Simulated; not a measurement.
Here is the system:

```
CELL_PARAMETERS angstrom
      3.55958     0.00000     0.00000
     -1.77979     3.08268     0.00000
      0.00000     0.00000    13.94246
ATOMIC_POSITIONS crystal
  Te 0.66667 0.33333 0.37906
  Te 0.33333 0.66667 0.87906
  Te 0.33333 0.66667 0.62094
  Te 0.66667 0.33333 0.12094
  Mo 0.66667 0.33333 0.75000
  Mo 0.33333 0.66667 0.25000
```

No spin polarisation.

Method: PBE-D3(BJ) (PAW; 420 eV plane waves; no spin-orbit coupling). Settings: 11×11×3 k-points, 0.05 eV Fermi–Dirac smearing.

**Question.** What is the computed band gap?

**Answer.** 0.67 eV.

**Question.** Predict the valence-band top at Γ (three highest levels, from the VBM).

**Answer.** 0.00, -0.27, -1.00 eV.

**Question.** What is the computed pressure (mean of the normal stresses, compression positive)?

**Answer.** -2.36 GPa.

**Question.** What smallest direct gap does the calculation give?

**Answer.** 0.96 eV.

With Te present, leaving out spin-orbit coupling can change the band edges. The cells carry an imposed strain or load. Whether these cells are dynamically stable was not tested. The cell was made from MoTe2 (space group P6_3/mmc, No. 194; layered, stacked along the Cartesian z axis) by this change: isotropic strain +1.80 %.
